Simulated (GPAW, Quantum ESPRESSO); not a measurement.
A GPAW input for a self-consistent single point of CdI2 (P-3m1, 3 atoms in the cell) (DFT LDA (Perdew-Wang 92), plane waves, GPAW PAW datasets LDA (gpaw-data 1.0.1)):

```python
from ase import Atoms
from ase.units import GPa
from gpaw import GPAW

atoms = Atoms(['Cd', 'I', 'I'],
              cell=[[4.291010, 0.000000, 0.000000],
                    [-2.145505, 3.716124, 0.000000],
                    [0.000000, 0.000000, 7.303580]],
              scaled_positions=[[0.000000, 0.000000, 0.000000],
                                [0.333333, 0.666667, 0.235790],
                                [0.666667, 0.333333, 0.764210]],
              pbc=True)

calc = GPAW(mode={'name': 'pw', 'ecut': 550},
            xc='LDA',
            kpts=(5, 5, 3),
            occupations={'name': 'fermi-dirac', 'width': 0.01},
            nbands=-8,
            convergence={'bands': -6},
            symmetry={'symmorphic': False, 'tolerance': 0.0005},
            maxiter=120,
            txt='-')

atoms.calc = calc

energy = atoms.get_potential_energy()
print('Energy (eV):', round(energy, 6))
forces = atoms.get_forces()
print('Forces (eV/Ang):')
print(forces.round(5))
stress = atoms.get_stress()
print('Stress (GPa, Voigt):', (stress / GPa).round(4))
```

Task: Write the same calculation as an input for Quantum ESPRESSO.

Result: One input that does it (others would too):

```fortran
&control
   calculation = 'scf'
   prefix = 'scf'
   outdir = './tmp'
   pseudo_dir = './'
   tprnfor = .true.
   tstress = .true.
/
&system
   ibrav = 0
   nat = 3
   ntyp = 2
   ecutwfc = 40
   ecutrho = 200
   occupations = 'smearing'
   smearing = 'fd'
   degauss = 0.000734986
/
&electrons
   conv_thr = 1.0d-9
   mixing_beta = 0.3
/
ATOMIC_SPECIES
Cd   112.4140  cd_lda_v1.uspp.F.UPF
I    126.9045  i_lda_v1.uspp.F.UPF
CELL_PARAMETERS angstrom
   4.2910101917     0.0000000000     0.0000000000
  -2.1455050959     3.7161238339     0.0000000000
   0.0000000000     0.0000000000     7.3035800000
ATOMIC_POSITIONS alat
Cd    0.0000000000    0.0000000000    0.0000000000
I     0.0000000000    0.5773502692    0.4013300019
I     0.5000000000    0.2886751346    1.3007354032
K_POINTS automatic
5 5 3  0 0 0
```

Basis settings and potentials, where a program has them, do not carry over. This input uses DFT, LDA (PZ), plane waves, GBRV 1.5 ultrasoft (LDA) pseudopotentials. LDA parametrisations can differ slightly between programs.

The starting cell comes from a database of computed structures (which also holds hypothetical and non-ambient phases and stackings), without a prior relaxation at this level.
